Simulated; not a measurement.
```xyz
8
Lattice="3.2058 0.0000 0.0000 -1.6029 2.7763 0.0000 0.0000 0.0000 28.0500" Properties=species:S:1:pos:R:3 pbc="T T T"
B      0.0000     1.8509     8.7329
P      1.6029     0.9254     8.7578
B      1.6029     0.9254    12.2443
P      0.0000     0.0000    12.2919
B     -1.6029     2.7763    15.7561
P      0.0000     1.8509    15.8019
B      0.0000     1.8509    19.2990
P      1.6029     0.9254    19.3162
```

Computed with PBE+D3(BJ) (plane waves to 420 eV, PAW). No spin–orbit coupling; PBE gaps are too small against experiment. Its k-point mesh 12×12×1, Fermi–Dirac width 0.01 eV. A dipole correction is on.

Question: Name the layers and their stacking, and give its gap.

Answer: 4 layers of BP-ML, started at parallel, shifted by (1/3,2/3) (BP-ML is planar boron phosphide; facing B atop P, held by symmetry; BP-ML a predicted or substrate-bound sheet, here free).
```
Item                                                                             Result
---------------------------------------------------------------------  ----------------
step of the vacuum level across the stack (top less bottom)                    +0.54 eV
PBE gap over the mesh and listed points off it                          0.38 eV, direct
valence and conduction edges under the vacuum level of the lower face  4.69 and 4.31 eV
```
